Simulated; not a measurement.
## AlP: Co on a P site (arrangement A)

Base system: a 16-atom supercell of AlP in the zinc blende structure (space group F-43m, No. 216; a = 5.508 Å) at its relaxed geometry.

The change: one P atom is replaced by Co, atoms relaxed at fixed cell, starting from a slightly rattled geometry.

The values are results of PBE, spin-orbit coupling left out, not measurements. Settings: 4×4×4 k-points, 0.01 eV Fermi–Dirac smearing.

| quantity | base | changed | shift |
|---|---|---|---|
| pressure | 0.0 GPa | -0.2 GPa | -0.2 GPa |
| mean distance from the defect site to its nearest host atoms | 4.51 bohr | 4.50 bohr | -0.003 bohr |

Final structure:

```xyz
16
Lattice="0.0000 5.5078 5.5078 5.5078 0.0000 5.5078 5.5078 5.5078 0.0000" Properties=species:S:1:pos:R:3 pbc="T T T"
Co     1.3866     1.3712     1.3853
P      4.1414     4.1276     1.3966
P      4.1382     1.3843     4.1352
P      6.8806     4.1235     4.1385
P      1.3995     4.1256     4.1377
P      4.1399     6.8655     4.1387
P      4.1406     4.1232     6.8770
P      6.8934     6.8789     6.8918
Al     0.0106    -0.0018     0.0064
Al     2.7629     2.7473     0.0098
Al     2.7620    -0.0082     2.7591
Al     5.5184     2.7465     2.7578
Al     0.0098     2.7474     2.7611
Al     2.7609     5.5048     2.7585
Al     8.2675     8.2526     5.5161
Al     5.5198     5.5039     5.5170
```

Other magnetic orders, which the real material may have, were not ruled out. The cell is small, so the values are those of an ordered compound at a high defect concentration; dilute-limit values will differ. Seeded moments were not kept for Co on a P site. The defect cell is spin-polarised and ends with 0.0 μB.
